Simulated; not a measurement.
HgF2: uniaxial strain ε_zz = −0.50 %

The parent structure is HgF2 in the fluorite structure (space group Fm-3m, No. 225; a = 5.5388 Å). Axes: x, y, z lie along the cube axes.

The change: uniaxial strain ε_zz = −0.50 %, all other strain components held at zero; the atoms relax in the strained cell.

Computed with PBEsol, no SOC. k-mesh 10×10×10 (Γ-centred); smearing 0.05 eV (Fermi–Dirac).

The volume per atom shrinks by 0.07 Å³ to 14.09 Å³ and the space group goes from Fm-3m (No. 225) to I4/mmm (No. 139). The shortest interatomic distance drops by 0.004 Å, from 2.398 Å to 2.394 Å and the energy stays essentially unchanged. The pressure (mean of the normal stresses, compression positive) rises by 0.51 GPa, from 0.01 GPa to 0.52 GPa and the band gap stays essentially unchanged (0.80 eV against 0.79 eV). The gap character stays direct at Γ and the electron mass remains 0.27 mₑ (at Γ). The valence-band top at Γ (three highest levels, from the VBM) becomes 0.00, 0.00, -0.01 eV (base: 0.00, 0.00, 0.00 eV) and the stress (xx, yy, zz, yz, xz, xy; compression positive) comes out as (0.40, 0.40, 0.78, 0.00, 0.00, 0.00) GPa.

Spin-orbit coupling, missing from the scalar runs, can matter with Hg. Masses are band curvatures over ±0.01 Å⁻¹ around the edge. Whether these cells are dynamically stable was not tested. Labels are those of the standard path for the cell's own space group.
